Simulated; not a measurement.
**InSb: strain tensor (xx, yy, zz, yz, xz, xy) = (−0.71, +0.36, −0.35, −0.08, +0.99, −0.87) %**

The reference is InSb in the rock salt structure (space group Fm-3m, No. 225; a = 6.088 Å). Axes: x, y, z lie along the cube axes.

The change: strain tensor (xx, yy, zz, yz, xz, xy) = (−0.71, +0.36, −0.35, −0.08, +0.99, −0.87) %, atoms relaxed at fixed cell.

Method: r2SCAN (PAW; 500 eV plane waves; scalar-relativistic without spin-orbit coupling). Settings: 13×13×13 k-points, 0.05 eV Fermi–Dirac smearing.

| quantity | base | changed | shift |
|---|---|---|---|
| volume per atom | 28.20 Å³ | 28.00 Å³ | -0.20 Å³ |
| space group | Fm-3m (No. 225) | P-1 (No. 2) | – |
| shortest interatomic distance | 3.044 Å | 3.023 Å | -0.021 Å |
| energy relative to the base (free energy F) | 0 meV/atom | +1.3 meV/atom | +1.3 meV/atom |
| band gap | zero | zero | – |
| stress (xx, yy, zz, yz, xz, xy; compression positive) (rough) | – | (0.9, -0.2, 0.5, 0.0, -0.2, 0.1) GPa | – |

Cost of the whole job for the changed cell (relaxation, final SCF and bands): around 5 core-minutes (rough).

Values marked rough: for a metal this mesh leaves anisotropic stresses uncertain by several tenths of a GPa. Relaxations keep the symmetry of their start, so a distortion to a lower symmetry or another phase is not found. This is not the ambient-pressure structure of InSb.
